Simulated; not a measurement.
Step 4 of a relaxation of a melt-quenched model of amorphous Si₂₄O₄₈C. It is a model cell: composition and starting density were chosen by hand, and all elements were melted together.

```
CO48Si24
1.0
   10.12504    -0.15919    -0.15148
   -0.15919    10.47041    -0.09560
   -0.15148    -0.09560    10.35782
Si O C
24 48 1
Cartesian
  5.48764   0.24193   5.50601
  2.98572   9.11848   2.26043
  4.49536   3.15084   5.78808
  7.13021   5.79436   1.70642
  2.28031   2.19089   7.68838
  5.72537   5.71407   6.69461
  8.25523   0.10369   6.70533
  0.79443   5.64953   4.17931
 10.03005  -0.12386   4.34369
  9.27892   7.70510   2.72808
  9.27250   2.81868   7.68209
  5.43675   8.54116   0.82255
  5.27785   6.62974   9.47498
  2.00106   4.08335   1.63297
  0.35945   9.21432   0.42175
  4.94432   3.59986   2.69953
  2.71506   6.57703   6.51474
  5.36825   0.50765   2.48915
  2.46382   9.31872   5.29464
  2.66565   4.96120   9.27170
  8.49394   3.42321   0.22913
  8.64650   5.50705   6.22349
  8.79299   7.94853   8.28774
  0.14098   1.56661   1.66799
  6.16277   6.20722   8.22151
  4.36361   6.53979   6.28331
  5.58424   2.11849   2.27292
  8.83033   9.28587   7.20561
  1.28135   4.57573   3.02637
  5.40799   1.81570   5.81379
  2.79793   3.42608   8.83444
  9.38449   8.27793   1.22095
  8.93321   0.60492   5.28451
  6.52076  10.14719   6.34650
  3.86434  10.05858   5.66622
  9.18404   8.92607   3.79019
  8.48221   4.04117   6.95299
  0.16348   0.36138   0.58099
  8.84405   2.30648   1.33460
  9.25991   3.25659   9.30858
  9.27472   6.66581   7.16445
  4.23847   8.11874   1.82204
  7.89702   6.76409   2.73710
  1.87681   5.08221   0.31291
  8.33329   1.45597   7.66298
  2.97602   2.93106   6.24134
  4.86840   8.22720   9.60914
  5.31148   4.15259   6.79443
  2.30354   5.95380   7.98652
  6.05807   4.75751   2.30742
  6.64465   2.87528   9.94374
  0.20123   0.97196   3.17883
  3.77369   0.17658   2.30839
  9.54960   5.17944   4.87197
  6.01389  10.00588   1.25124
  4.59959   3.75481   4.25985
  3.60883   3.86133   1.83597
  2.60418   8.70525   3.76963
  1.81706   8.99635   1.16508
  5.42544   1.11766   8.97934
  2.24858   8.13929   6.39720
  0.65180   2.76828   7.36319
  7.07264   5.91369   5.79450
  1.34704   2.60641   1.35102
  6.30951   6.92825   0.67472
  4.14415   5.55028   9.80269
  0.43762   6.95898   3.26638
  2.01638   5.81913   5.24352
  8.16036   4.90917   0.77131
  1.15093  10.29077   5.21744
  5.91142   0.00885   3.92592
  0.14911   8.50421   9.29918
  6.06747   1.94642   9.44168
```

These are PBE, scalar-relativistic without spin-orbit coupling (plane waves to 420 eV, PAW) values and carry that method's errors. Sampling: the zone centre alone; Fermi-Dirac width 0.02 eV; no spin polarisation.

List the forces that the calculation returns.


| atom | Fx | Fy | Fz |
|---|---|---|---|
| Si1 | -0.11 | -0.05 | 0.02 |
| Si2 | -0.01 | -0.02 | -0.04 |
| Si3 | -0.28 | -0.06 | 0.08 |
| Si4 | -0.04 | 0.03 | 0.09 |
| Si5 | -0.04 | 0.17 | -0.04 |
| Si6 | 0.00 | 0.06 | 0.00 |
| Si7 | 0.02 | -0.21 | 0.05 |
| Si8 | 0.06 | -0.02 | 0.14 |
| Si9 | 0.09 | -0.04 | 0.06 |
| Si10 | 0.03 | 0.00 | -0.04 |
| Si11 | 0.16 | -0.14 | -0.01 |
| Si12 | -0.11 | -0.06 | -0.02 |
| Si13 | 0.05 | 0.00 | -0.06 |
| Si14 | 0.13 | -0.08 | 0.03 |
| Si15 | -0.09 | -0.11 | -0.12 |
| Si16 | -0.03 | 0.03 | -0.05 |
| Si17 | -0.06 | -0.02 | -0.01 |
| Si18 | -0.01 | 0.03 | 0.04 |
| Si19 | -0.06 | 0.08 | 0.11 |
| Si20 | 0.07 | -0.13 | 0.00 |
| Si21 | 0.35 | -0.03 | 0.12 |
| Si22 | -0.01 | 0.07 | 0.12 |
| Si23 | -0.01 | 0.03 | -0.03 |
| Si24 | 0.07 | -0.02 | 0.03 |
| O25 | -0.07 | -0.09 | 0.00 |
| O26 | 0.05 | 0.02 | 0.04 |
| O27 | 0.01 | 0.04 | -0.07 |
| O28 | 0.12 | 0.17 | -0.11 |
| O29 | -0.08 | 0.08 | -0.08 |
| O30 | 0.11 | 0.04 | -0.09 |
| O31 | 0.01 | 0.02 | -0.06 |
| O32 | -0.02 | 0.02 | 0.10 |
| O33 | 0.02 | 0.02 | 0.05 |
| O34 | 0.01 | -0.04 | 0.02 |
| O35 | 0.06 | -0.04 | -0.02 |
| O36 | -0.06 | -0.02 | -0.05 |
| O37 | 0.06 | -0.04 | 0.04 |
| O38 | -0.02 | -0.03 | 0.05 |
| O39 | -0.12 | 0.02 | -0.08 |
| O40 | -0.21 | 0.10 | -0.04 |
| O41 | 0.04 | 0.00 | -0.07 |
| O42 | -0.01 | 0.02 | 0.06 |
| O43 | 0.01 | -0.02 | 0.00 |
| O44 | -0.02 | 0.03 | -0.03 |
| O45 | -0.16 | 0.08 | 0.04 |
| O46 | 0.10 | -0.02 | -0.03 |
| O47 | 0.07 | 0.00 | -0.03 |
| O48 | 0.01 | 0.01 | 0.06 |
| O49 | 0.01 | 0.04 | 0.05 |
| O50 | 0.02 | 0.05 | 0.02 |
| O51 | -0.09 | 0.00 | 0.06 |
| O52 | -0.09 | 0.08 | -0.02 |
| O53 | 0.01 | 0.03 | 0.00 |
| O54 | -0.07 | -0.04 | -0.10 |
| O55 | 0.01 | 0.07 | 0.00 |
| O56 | 0.09 | -0.07 | 0.00 |
| O57 | 0.02 | -0.01 | 0.01 |
| O58 | 0.02 | -0.07 | 0.01 |
| O59 | 0.01 | 0.03 | 0.00 |
| O60 | -0.10 | 0.03 | 0.05 |
| O61 | 0.05 | 0.00 | -0.07 |
| O62 | 0.00 | 0.08 | 0.05 |
| O63 | -0.02 | 0.01 | -0.04 |
| O64 | -0.06 | 0.08 | -0.01 |
| O65 | 0.04 | -0.04 | -0.02 |
| O66 | -0.10 | 0.07 | 0.06 |
| O67 | 0.01 | 0.04 | 0.03 |
| O68 | 0.01 | -0.04 | -0.04 |
| O69 | -0.18 | -0.13 | -0.06 |
| O70 | 0.01 | -0.04 | -0.10 |
| O71 | 0.03 | 0.01 | 0.01 |
| O72 | 0.08 | -0.01 | 0.04 |
| C73 | 0.22 | -0.04 | -0.07 |
(forces in eV/Å)
